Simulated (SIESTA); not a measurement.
## A short convergence ladder for TaS2 (R3m, 3 atoms in the cell)

```xyz
3
Lattice="1.6605 0.9587 6.2968 -1.6605 0.9587 6.2968 0.0000 -1.9173 6.2968" Properties=species:S:1:pos:R:3 pbc="T T T"
Ta     0.0000     0.0000    15.7904
S      0.0000     0.0000     7.8999
S      0.0000     0.0000    10.9858
```

Base method: LDA PW92, numerical atomic orbitals DZP, PseudoDojo LDA standard norm-conserving potentials (rewritten from UPF to PSML) (SIESTA 5.4.2).

Base settings: XC.functional = LDA; XC.authors = PW92; potentials = PseudoDojo LDA standard; PAO.BasisSize = DZP; PAO.EnergyShift = 0.005 Ry; MeshCutoff = 400 Ry; kgrid.MonkhorstPack = 4 4 4; OccupationFunction = MP; OccupationMPOrder = 0; ElectronicTemperature = 1160.45 K.

**The setting basis size**

Level: DFT, LDA PW92, numerical atomic orbitals TZP, PseudoDojo LDA standard norm-conserving potentials (rewritten from UPF to PSML).

Moved along: PAO.BasisSize.

The mesh stays at the base's, so the ladder's end is converged at best in this setting alone.

The sets are ordered by size and need not be nested.

Only quantities that move along the ladder and can be compared are tabulated.

```csv
basis (functions),pressure (GPa),largest difference of a force vector from the last step's (eV/Å)
SZ (18),2.41,0.654
SZP (31),-2.78,0.275
DZ (32),0.77,0.814
DZP (45),-2.87,0.025
TZP (59),-3.15,0.000
```

Coarsest basis (functions) that holds the forces within 0.02 eV/Å: not settled: the last two steps still differ by 0.025 eV/Å, over half the tolerance, so the ladder does not show it.

Coarsest basis (functions) that holds the pressure within 1 GPa of the last step, with all finer ones: DZP (45); the step before is off by 3.9 GPa.

On the base run: the starting cell comes from a database of computed structures (which also holds hypothetical and non-ambient phases and stackings), without a prior relaxation at this level. Its lattice was rescaled by up to half a per cent. One atom was moved a little off its site on purpose. Spin polarisation is off; with an odd number of electrons in the cell that forces a metal, and a magnetic state may lie lower. Values carry the incompleteness of an atom-centred basis. In the base run, forces exceed 1 eV/Å. Without a gap this mesh is coarse (it stands for a supercell whose shortest vector is 13 Å).

Left out of this page: 1 run of the series failed or unconverged.
